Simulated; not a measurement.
A run: black phosphorus with a change (tensor shear ε_xy = −0.63 %, the cell held fixed while the atoms relax); Kohn–Sham DFT with the r2SCAN+rVV10 functional, run with PAW and 500 eV plane waves, no spin-orbit coupling.

Input:

Input:
```yaml
crystal:
  lattice:
    - [1.6847581455, -5.3557814491, 0]
    - [1.6174063621, 5.3349778127, 0]
    - [0, 0, 4.4666610056]
  atoms:
    - { symbol: P, position: [0.4009240252, 0.5990759748, 0.5851001329] }
    - { symbol: P, position: [0.5990759748, 0.4009240252, 0.4148998671] }
    - { symbol: P, position: [0.9009240252, 0.0990759748, 0.9148998671] }
    - { symbol: P, position: [0.0990759748, 0.9009240252, 0.0851001329] }
basis: { ecutwfc: 500, ecutrho_ratio: 4, xc_grid: 4, fft_grid_basis: typed }
kpoints: { mp_grid: { grid: [10, 10, 8] } }
hamiltonian:
  xc: r2scan
  dispersion: rvv10
  pseudopotentials: { kind: paw }
scf: { occupations: { method: fermi_dirac, width: 0.05 }, convergence: { dr2_threshold: 0.0000000004 } }
relax: { f_tol: 0.005, max_steps: 50 }
output: { forces: true, stress: true }
checkpoint: { write: state.ck, write_every: 1000 }
```

Output (explanatory and most iteration lines left out):

```
Relaxation: its limit of steps is 50 (relax.max_steps)
Pseudopotential: P, paw, valence charge 5
Crystal: 4 atoms, lattice volume = 78.839 Å³
Basis set: ecut = 500 eV, 1985 PW (Γ), exchange–correlation on 180×180×144 points (64 copies of the dense FFT grid, shifted against one another)
Bands: 14, of which v1, the nominal top of the filled ones, is band 10 counted from 1 (9 counted from 0)
Symmetry: 4 space group operations
Space group: P21/c (ITA 14), of the structure as read, at distance tolerance 4.3e-5 Å
k-points: 260 of 800
Functional: x = r2scan, c = r2scan + rvv10(b = 11.95, C = 0.0093); τ floored in thin density (d = 2e-4 eV/Å³)
SCF iter   1: F=—  HF=-3034.639419 eV  |F-HF|=—  |Δ(HF+E_count)|=         —  Δρ=4.72e-3  dr2=2.28e-2  dr2_τ=3.22e-2  ethr=1.77e-3  ⟨swp⟩=7.6  Hψ=27309  notcnv=0
SCF iter   2: F=—  HF=-3034.670196 eV  |F-HF|=—  |Δ(HF+E_count)|=   3.08e-2  Δρ=2.95e-3  dr2=8.62e-3  dr2_τ=1.15e-4  ethr=1.14e-4  ⟨swp⟩=3.0  Hψ=9669  notcnv=0
SCF 1 converged in 8 iterations: F = -3034.668390 eV  dr2 = 2.78e-10
relax step   1: F+E_penalty+E_count = -3034.66838995 eV  Δ(F+E_penalty+E_count) = +0.000e0 eV  max|allowed force component| = 5.626e-2 eV/Å  Δτ_max = 0.0000 Å  (8 SCF iters, accepted)
Crystal: 4 atoms, lattice volume = 78.839 Å³
SCF iter   1: F=—  HF=-3034.667954 eV  |F-HF|=—  |Δ(HF+E_count)|=         —  Δρ=1.81e-3  dr2=1.14e-3  dr2_τ=1.16e-3  ethr=6.12e-6  ⟨swp⟩=3.0  Hψ=19689  notcnv=0
SCF iter   2: F=—  HF=-3034.669203 eV  |F-HF|=—  |Δ(HF+E_count)|=   1.25e-3  Δρ=1.12e-3  dr2=4.48e-4  dr2_τ=1.06e-5  ethr=5.68e-6  ⟨swp⟩=2.2  Hψ=6186  notcnv=0
SCF 2 converged in 7 iterations: F = -3034.669340 eV  dr2 = 3.01e-11
relax step   2: F+E_penalty+E_count = -3034.66934031 eV  Δ(F+E_penalty+E_count) = -9.504e-4 eV  max|allowed force component| = 3.256e-2 eV/Å  Δτ_max = 0.0201 Å  (7 SCF iters, accepted)
Crystal: 4 atoms, lattice volume = 78.839 Å³
SCF iter   1: F=—  HF=-3034.669627 eV  |F-HF|=—  |Δ(HF+E_count)|=         —  Δρ=6.61e-4  dr2=1.52e-4  dr2_τ=1.56e-4  ethr=7.63e-6  ⟨swp⟩=3.4  Hψ=13852  notcnv=0
SCF iter   2: F=—  HF=-3034.669796 eV  |F-HF|=—  |Δ(HF+E_count)|=   1.69e-4  Δρ=4.09e-4  dr2=6.03e-5  dr2_τ=1.41e-6  ethr=7.62e-7  ⟨swp⟩=2.5  Hψ=8114  notcnv=0
SCF 3 converged in 6 iterations: F = -3034.669820 eV  dr2 = 1.43e-10
relax step   3: F+E_penalty+E_count = -3034.66981993 eV  Δ(F+E_penalty+E_count) = -4.796e-4 eV  max|allowed force component| = 1.728e-3 eV/Å  Δτ_max = 0.0074 Å  (6 SCF iters, accepted)
Crystal: 4 atoms, lattice volume = 78.839 Å³
SCF iter   1: F=—  HF=-3034.669820 eV  |F-HF|=—  |Δ(HF+E_count)|=         —  Δρ=4.77e-7  dr2=1.43e-10  dr2_τ=9.77e-12  ethr=1.00e-12  ⟨swp⟩=2.5  Hψ=26932  notcnv=0
SCF iter   2: F=-3034.669820 eV  HF=-3034.669820 eV  |F-HF|=3.18e-11  |Δ(HF+E_count)|=  3.50e-11  Δρ=2.95e-7  dr2=5.80e-11  dr2_τ=9.17e-13  ethr=1.00e-12  ⟨swp⟩=4.0  Hψ=11236  notcnv=0
SCF 4 converged in 2 iterations: F = -3034.669820 eV  dr2 = 5.80e-11
SCF converged after 2 iterations
Free energy (F): -3034.669820 eV
Internal energy: -3034.669359 eV  (E = F + TS)
E sigma→0 (E₀):  -3034.669590 eV
Entropy (-TS):   -0.000461 eV (-0.115 meV/atom)
Fermi energy:    7.340257 eV
--- Forces (eV/Å), atoms counted from 1 ---
  atom   1  P     -0.00001164    -0.00172852    -0.00049423
  atom   2  P      0.00001164     0.00172852     0.00049423
  atom   3  P     -0.00001164    -0.00172852     0.00049423
  atom   4  P      0.00001164     0.00172852    -0.00049423
--- Stress (GPa, compression-positive) ---
       -0.003709       0.206274       0.000000
        0.206274       0.008508       0.000000
        0.000000       0.000000       0.003155
  P = ⅓ Tr σ = 0.0027 GPa (0.027 kbar)
--- Relaxed structure (3 steps of the walk, 3 accepted, 0 SCFs on fresh bases) ---
  atoms:
    - { symbol: P, position: [0.4047599638347255, 0.6029408038348891, 0.5850969279709123] }
    - { symbol: P, position: [0.5952400361652747, 0.39705919616511076, 0.41490307202908744] }
    - { symbol: P, position: [0.9047599638347255, 0.10294080383488913, 0.9149030720290874] }
    - { symbol: P, position: [0.0952400361652746, 0.8970591961651109, 0.08509692797091248] }
```

No symmetry-breaking start was tried, so stability is untested.
